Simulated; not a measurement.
Some atoms of an NVE trajectory of CoSi (B20 type), cell Co32Si32, started from the crystal, held near 10 GPa [in the run: it stayed crystalline; mean temperature 292 K (target 300 K); density 6.86 g/cm³, volume -4 % from the start crystal's]; time step 2.0 fs, velocity Verlet. Method: PBE (plane waves, PAW). On the run's last frame a denser k-mesh moved the forces by 0.018 eV/Å rms, the static pressure by -0.02 GPa and the free energy by -1 meV/atom, which is about how far such values are converged.

| atom | mass (u) | x y z (Å) | v (Å/fs) | F (eV/Å) |
|---|---|---|---|---|
| Co8 | 58.933 | 2.89741 1.58676 3.58907 | 0.000844 -0.000043 -0.000021 | -0.0289 -0.7386 0.5155 |
| Si10 | 28.085 | 2.94865 0.68285 5.78498 | 0.001955 -0.005200 0.004440 | 0.2165 0.1035 -0.1814 |
| Si11 | 28.085 | 3.72782 3.70173 7.93954 | -0.005196 -0.000381 0.005463 | 0.4940 -0.1988 0.5067 |
| Co29 | 58.933 | 3.78385 7.20011 5.83579 | 0.000184 0.000655 0.002968 | 0.6783 0.1397 -0.3381 |
| Si59 | 28.085 | 8.21210 8.05730 7.93323 | 0.003252 0.003707 -0.003938 | -0.9166 -0.2158 -0.2393 |
| Co64 | 58.933 | 7.31683 6.02727 8.03527 | 0.000462 -0.000014 -0.000464 | -0.1332 -1.0476 -0.2436 |

Q: Give their positions one step later.

A: x' = x + vΔt + FΔt²/(2m), with 1 eV/(Å·u) = 0.0096485 Å/fs².
```csv
atom,x' y' z' (Å)
Co8,2.89908 1.58644 3.58920
Si10,2.95271 0.67252 5.79374
Si11,3.71777 3.70083 7.95081
Co29,3.78444 7.20147 5.84161
Si59,8.21797 8.06457 7.92519
Co64,7.31770 6.02690 8.03427
```
